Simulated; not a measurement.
A computed series for ZnCu2SnS4: response to strain

The parent structure is ZnCu2SnS4 (space group I-4, No. 82).

```
ZnCu2SnS4
1.0
   -2.68686     2.68686     5.37741
    2.68686    -2.68686     5.37741
    2.68686     2.68686    -5.37741
Cu Zn Sn S
2 1 1 4
Direct
  0.00000   0.00000   0.00000
  0.75000   0.25000   0.50000
  0.25000   0.75000   0.50000
  0.50000   0.50000   0.00000
  0.37036   0.89854   0.00905
  0.10146   0.11050   0.47182
  0.88950   0.36131   0.99095
  0.63869   0.62964   0.52818
```

Strains are applied to the cell and any free atomic positions relax.

The values are results of an electronic-structure code, PBEsol, PAW, cutoff 420 eV, spin-orbit coupling left out, not measurements.

Notes on the quantities. pressure: mean of the normal stresses, compression positive.

```tsv
isotropic strain (%)	pressure (GPa)
-3	9.1
-2.25	6.4
-1.5	4.0
-0.75	?
0	0.0
```

**Question.** Fit P = P₀ − Bδ + Cδ² with δ = (1 + ε)³ − 1 to the rows shown and predict the withheld row.

**Answer.** Least squares on the printed values gives P₀ = 0.0 GPa, B = 75.5 GPa (at held cell shape), C = 329 GPa (largest residual 0.0 GPa); this predicts 1.9 GPa, and the run gives 1.9 GPa, in agreement.

No phonon test of stability was made. All final runs are without spin polarisation.
